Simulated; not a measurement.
System: interstitial H in polar orthorhombic ZrO2 with all lengths changed by +1 % (charge state +1). The step: one H atom jumps by itself; the atom moves 1.37 Å along (0.20, -0.13, -0.11) of the unit cell; the moving atom starts with neighbours O at 0.98, O at 2.00 Å and ends with O at 1.00, O at 1.76, O at 2.13 Å. DFT values are from the program (plane-wave PAW, 420 eV unless said) in a cell of 96 host sites, spin-restricted, static, with no finite-size correction. The host's phase is taken as given; its stability against other phases was not computed. The charge state is imposed; whether it is stable for some Fermi level was not computed. Sites that were not tried may lie lower. For the PBE band: the saddle point's order was not checked.

| Level | Forward barrier (eV) | Cost of the band or of the saddle's single point |
|---|---|---|
| CHGNet universal potential (has no charge state), its own band | 0.32 | - |
| PBE, the Γ point alone, band relaxed | 0.37 | roughly 30 core-minutes |
| PBE, a 2×2×2 k-point mesh shifted by half a step, same geometries | 0.36 | roughly 7 core-minutes |

The program is an electronic-structure code.
